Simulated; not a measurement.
A hop of interstitial O in TiSi2 (Cmcm), neutral cell

System: interstitial O in TiSi2 (Cmcm) (neutral cell). Level of theory: PBE, PAW (plane waves to 420 eV).

Settings: 72 host sites, the relaxed PBE lattice, a 2×1×2 k-point mesh shifted by half a step along a and c, smearing 0.10 eV, spin-restricted, no image-charge correction. Energies are static. Sites that were not tried may lie lower.

Barriers: single points on a 3×2×4 k-point mesh shifted by half a step at the bands' geometries.

| Route | Start site over the lowest site run (eV) | Hop (Å) | Forward barrier (eV) | Backward barrier (eV) | Neighbours at the start | Neighbours at the saddle | Saddle order | Forward, on the band's own sampling (eV) |
|---|---|---|---|---|---|---|---|---|
| a concerted move, in which O travels most | 0.19 | 1.33 | 0.57 | 0.76 | Si at 1.66; 2 Ti at 2.07, Ti at 2.11 Å | Si at 1.66; 2 Ti at 2.02 Å | not checked, on a symmetry element | 0.59 |

Paths come from nudged elastic bands with a climbing image.  A band can be held on a symmetry element, so unchecked saddle points there may be too high.
